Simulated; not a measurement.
A self-consistent single point of a (001) slab of GaAgS2 (cut from a parent of space group no. 122; 16 atoms in the cell) with the program.

Method: PBE, PAW files (plane waves).

```
CELL_PARAMETERS angstrom
      5.54826     0.00000     0.00000
      0.00000     5.54826     0.00000
      0.00000     0.00000    25.41280
ATOMIC_POSITIONS crystal
  Ga 0.50000 0.00000 0.36771
  Ga 0.50000 0.50000 0.68520
  Ga 0.00000 0.50000 0.57937
  Ga 0.00000 0.00000 0.47354
  Ag 0.00000 0.50000 0.36771
  Ag 0.00000 0.00000 0.68520
  Ag 0.50000 0.00000 0.57937
  Ag 0.50000 0.50000 0.47354
  S  0.75000 0.75740 0.42063
  S  0.25000 0.24260 0.42063
  S  0.74260 0.25000 0.31480
  S  0.25740 0.75000 0.31480
  S  0.25000 0.25740 0.63228
  S  0.75000 0.74260 0.63228
  S  0.24260 0.75000 0.52646
  S  0.75740 0.25000 0.52646
```

Reference input (self-consistent single point, DFT, PBE, plane waves, PAW files): basis.ecutwfc = 30.9 Ry; kpoints.mp_grid.grid = 5 5 1; hamiltonian.xc = pbe; hamiltonian.pseudopotentials = {kind: paw} (the program's default PAW files); scf.occupations.method = gaussian; scf.occupations.width = 0.0073 Ry; efield.axis = 3; efield.dipole_correction = true. This run's input differs from it in these lines:

Input:
```diff
@@ -25,3 +25,3 @@
 kpoints:
-  mp_grid: { grid: [5, 5, 1] }
+  mp_grid: { grid: [4, 4, 1] }
 hamiltonian:
```

The program printed (abridged):

```
SCF iter   1: F=—  HF=-52718.284522 eV  |F-HF|=—  |Δ(HF+E_count)|=         —  Δρ=3.74e-2  dr2=4.71e1  ethr=3.10e-3  p=-0.000 e·Å  D=-2.87e-6 V/Å  ΔV_dip=0.00 eV  dr2_dipole=2.29e1  V_vac-E_F(+/−)=5.91/5.91 eV  ⟨swp⟩=9.1  Hψ=5183  notcnv=0  defer=29
all-band conjugate gradients solve this SCF's bands
efield: sawtooth ramp at fractional position 0.9500 (placed from the atoms, in the widest stretch of the axis that holds none …
   [... lines left out ...]
SCF iter  16: F=—  HF=-52713.323627 eV  |F-HF|=—  |Δ(HF+E_count)|=   3.21e-8  Δρ=3.50e-6  dr2=2.65e-7  ethr=9.22e-10  p=0.427 e·Å  D=9.88e-2 V/Å  ΔV_dip=-2.51 eV  dr2_dipole=2.55e-9  V_vac-E_F(+/−)=4.22/6.73 eV  ⟨swp⟩=2.0  Hψ=1573  notcnv=0  defer=108
SCF iter  17: F=-52713.323627 eV  HF=-52713.323627 eV  |F-HF|=2.49e-8  |Δ(HF+E_count)|=   2.64e-7  Δρ=1.70e-6  dr2=4.76e-8  ethr=5.68e-11  p=0.427 e·Å  D=9.89e-2 V/Å  ΔV_dip=-2.51 eV  dr2_dipole=1.06e-9  V_vac-E_F(+/−)=4.22/6.73 eV  ⟨swp⟩=19.7  [...]
SCF 1 converged in 17 iterations: F = -52713.323627 eV  dr2 = 4.76e-8
Free energy (F): -52713.323627 eV
Internal energy: -52713.261422 eV  (E = F + TS)
E sigma→0 (E₀):  -52713.292525 eV
Entropy (-TS):   -0.062205 eV (-3.888 meV/atom)
Fermi energy:    0.268058 eV
Dipole field:    D = 0.098878 V/Å  (p = 0.427469 e·Å, saw-weighted, corrected)
Work function:   Φ+ = 4.2214 eV   Φ− = 6.7341 eV
Levels:          The Fermi level and band energies are counted from a zero that moves with the ramp; work functions are not
--- Forces (eV/Å), atoms counted from 1 ---
  atom   1  Ga     0.00000000     0.00000000    -1.29303090
  atom   2  Ga     0.00000000     0.00000000     1.38144321
  atom   3  Ga     0.00000000     0.00000000    -0.27898324
  atom   4  Ga     0.00000000     0.00000000    -0.32494891
   [... lines left out ...]
  atom  10  S     -0.21454722    -1.14862160     0.38466274
  atom  11  S     -0.79600791    -0.64645482     0.27240700
  atom  12  S      0.79600791     0.64645482     0.27240700
  atom  13  S     -0.71052863     0.80935355    -0.11120122
  atom  14  S      0.71052863    -0.80935355    -0.11120122
  atom  15  S     -1.27548514    -0.12585149     0.09561509
  atom  16  S      1.27548514     0.12585149     0.09561509
```

The run converged in 17 iterations. Against the reference run the free energy is nearly the same (within 1 meV/atom) and the largest force goes from 1.368 to 1.381 eV/Å.

The starting cell was generated: these elements placed on a structure prototype, without a prior relaxation; it need not be a known phase or ordering of this composition. The slab is cut from that crystal, and its faces are unrelaxed. Its lattice was rescaled in the plane by a random factor within 2.5 % of one. Spin polarisation is off, though cut faces can carry moments; the slab shows no gap. Forces in this geometry exceed 1 eV/Å.

Cost on one core of a shared machine: roughly 2 min.
